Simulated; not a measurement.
ZnS with two functionals, uniaxial strain ε_yy = +0.56 %

Start from ZnS in the zinc blende structure (space group F-43m, No. 216; a = 5.4434 Å). Axes: x, y, z lie along the cube axes.

(Cell as relaxed with PBE.)

Levels (PAW): PBE (420 eV, spin-orbit coupling left out); r2SCAN (500 eV, no SOC).

Each level relaxes its own structure.

```tsv
base	PBE	r2SCAN
volume per atom	20.16 Å³	19.56 Å³
lattice parameter a	5.443 Å	5.389 Å
band gap	2.02 eV	2.70 eV
```

Perturbation: uniaxial strain ε_yy = +0.56 %, all other strain components held at zero, atoms relaxed at fixed cell.

```csv
quantity,PBE,r2SCAN
electron mass,0.17 mₑ (at Γ),0.19 mₑ (at Γ)
band gap,1.98 eV,2.67 eV
"stress (xx, yy, zz, yz, xz, xy; compression positive)","(-0.30, -0.53, -0.30, 0.00, 0.00, 0.00) GPa","(-0.35, -0.60, -0.35, 0.00, 0.00, 0.00) GPa"
shift of the gap caused by the change,-0.03 eV,-0.03 eV
"valence-band top at Γ (three highest levels, from the VBM)","0.00, 0.00, -0.02 eV","0.00, 0.00, -0.02 eV"
```

PBE's band gap lies 0.69 eV below r2SCAN's; the two agree on the shift of the gap caused by the change and valence-band top at Γ. Neither level is exact; r2SCAN is the comparison here, not a measurement.

Masses are band curvatures over ±0.01 Å⁻¹ around the edge. Stability against distortions was not tested.
